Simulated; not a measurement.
Output of an unnamed-code run (abridged):

```
WARN the atoms were moved onto the symmetric positions of the space group found under crystal.symmetry.tolerance 1.0e-5 (fractional …
WARN basis.ecutwfc = 420 eV, the default
WARN dft: RAYON_NUM_THREADS=1 ignored (pool sized by the plan → 1); use --threads N
Pseudopotentials: kind: paw
Pseudopotential: Be, paw, valence charge 2
Crystal: 4 atoms, lattice volume = 34.864 Å³
Basis set: ecut = 420 eV, 661 PW (Γ), exchange–correlation on 32×32×100 points (8 copies of the dense FFT grid, shifted against one another)
Bands: 8, of which v1, the nominal top of the filled ones, is band 4 counted from 1 (3 counted from 0)
Symmetry: 24 space group operations
Space group: P63/mmc (ITA 194), of the structure as read, at distance tolerance 3.3e-5 Å
k-points: 90 of 1280
Initial density: superposition of atomic densities (chi_scale 0.1, normalization cell)
Initial wavefunctions: pseudopotential atomic-orbital guess
Eigensolver: davidson
Functional: x = pbe(κ = 0.804, μ = 0.2195149727645171), c = pbe(β = 0.06672455060314922)
SCF iter   1: F=—  HF=-370.885278 eV  |F-HF|=—  |Δ(HF+E_count)|=         —  Δρ=1.08e-2  dr2=2.70e-2  ethr=3.10e-3  ⟨swp⟩=4.4  Hψ=4989  notcnv=0
all-band conjugate gradients solve this SCF's bands
preconditioner: auto → none
SCF iter   2: F=—  HF=-370.838445 eV  |F-HF|=—  |Δ(HF+E_count)|=   4.68e-2  Δρ=6.55e-3  dr2=1.05e-2  ethr=3.37e-4  ⟨swp⟩=1.0  Hψ=1440  notcnv=0
SCF iter   3: F=—  HF=-370.823582 eV  |F-HF|=—  |Δ(HF+E_count)|=   1.49e-2  Δρ=4.45e-4  dr2=5.86e-5  ethr=1.31e-4  ⟨swp⟩=1.0  Hψ=720  notcnv=0
SCF iter   4: F=—  HF=-370.823574 eV  |F-HF|=—  |Δ(HF+E_count)|=   7.86e-6  Δρ=9.27e-5  dr2=8.65e-6  ethr=7.32e-7  ⟨swp⟩=2.2  Hψ=973  notcnv=0
SCF iter   5: F=—  HF=-370.823571 eV  |F-HF|=—  |Δ(HF+E_count)|=   3.02e-6  Δρ=2.14e-5  dr2=4.40e-7  ethr=1.08e-7  ⟨swp⟩=2.0  Hψ=980  notcnv=0
SCF iter   6: F=-370.823571 eV  HF=-370.823571 eV  |F-HF|=4.48e-9  |Δ(HF+E_count)|=   1.49e-7  Δρ=3.13e-6  dr2=6.69e-9  ethr=1.25e-9  ⟨swp⟩=4.6  Hψ=2995  notcnv=0
SCF 1 converged in 6 iterations: F = -370.823571 eV  dr2 = 6.69e-9
SCF converged after 6 iterations
Free energy (F): -370.823571 eV
Harris-Foulkes:  -370.823571 eV  (|F-HF|=4.48e-9)
Internal energy: -370.815602 eV  (E = F + TS)
E sigma→0 (E₀):  -370.819586 eV
Entropy (-TS):   -0.007968 eV (-1.992 meV/atom)
Fermi energy:    7.340713 eV
--- Per-component energies (eV) ---
  E_band       = 19.891281
  E_kinetic    = 80.457473
  E_local      = 11.164636  (includes V_loc(G=0)·N_el)
  E_nonlocal   = 14.392925
  E_hartree    = 0.106864
  E_xc         = -79.868730
  E_vxc        = -80.458509  (∫ρ·V_xc dr)
  E_paw        = -235.403096  (= ΣΔE_a)
  E_vpaw       = -5.878969  (= ΣTr[D̂ρ^β])
  E_aug_tail   = -0.000002  (compensation charges beyond the density's cutoff)
  E_ewald      = -161.665671
  E_smearing   = -0.007968  (= −TS)
  E_closure    = 0.000000  (closes the sum)
  Σ components = -370.823571   (vs F -370.823571, Δ=0.00e0)
--- Forces (eV/Å), atoms counted from 1 ---
  atom   1  Be     0.00000000    -0.00000000     0.00000000
   [... zero for the other atoms too ...]
  max |Σ_I F_I| component: 3.70e-17 eV/Å
--- Stress (GPa, compression-positive) ---
       -8.827387       0.000000       0.000000
        0.000000      -8.827387       0.000000
        0.000000       0.000000     -13.313768
  P = ⅓ Tr σ = -10.3228 GPa (-103.228 kbar)
  The stress holds the Pulay correction. Without it, at fixed plane waves, as pw.x and ABINIT print it: P = -10.3547 GPa
--- Band table (eV; the first three rows and the last of 90) ---
  k-point 0: bands = ["-3.5720", "-1.5584", "-1.5365", "2.9584", "7.6926", "16.5791", "16.5795", "22.5399"]
  k-point 1: bands = ["-3.4907", "-2.2737", "-0.6694", "2.4630", "8.3696", "14.1682", "19.0849", "22.5954"]
  k-point 2: bands = ["-3.2471", "-2.8411", "0.3421", "1.4377", "9.9372", "11.9271", "21.5668", "22.7569"]
  k-point 89: bands = ["4.8187", "5.0765", "6.5573", "6.6482", "6.9799", "7.3515", "9.6424", "9.7052"]
```

The structure:

```xyz
4
Lattice="2.3215 0.0000 0.0000 -1.1608 2.0105 0.0000 0.0000 0.0000 7.4696" Properties=species:S:1:pos:R:3 pbc="T T T"
Be     0.0000     0.0000     0.0000
Be     0.0000     0.0000     3.7348
Be     0.0000     1.3403     1.8674
Be     1.1608     0.6702     5.6022
```

### Question
Write an input that gives this output.

### Answer
Other spellings and defaults could give the same log, and not every line can be read from it. The input that was run (DFT, PBE, plane waves, PAW files):

Unnamed-code input:
```yaml
crystal:
  lattice:
    - [2.321544, 0.000000, 0.000000]
    - [-1.160772, 2.010516, 0.000000]
    - [0.000000, 0.000000, 7.469583]
  atoms:
    - { symbol: Be, position: [0.000000, 0.000000, 0.000000] }
    - { symbol: Be, position: [0.000000, 0.000000, 0.500000] }
    - { symbol: Be, position: [0.333333, 0.666667, 0.250000] }
    - { symbol: Be, position: [0.666667, 0.333333, 0.750000] }
kpoints:
  mp_grid: { grid: [16, 16, 5] }
hamiltonian:
  xc: pbe
  pseudopotentials: { paw: { folder: ./paw }, kind: paw }
scf:
  occupations: { method: gaussian, width: 0.02 Ry }
output:
  forces: true
  eigenvalues: true
  stress: true
```

The starting cell was generated: these elements placed on a structure prototype, without a prior relaxation; it need not be a known phase or ordering of this composition. Its lattice was rescaled by a random factor within 2.5 % of one. With a pressure of about -10 GPa the cell is away from its equilibrium volume at this level. The unnamed code's pressure includes its estimate of the finite-basis (Pulay) stress.

The unnamed code is a first-principles code.
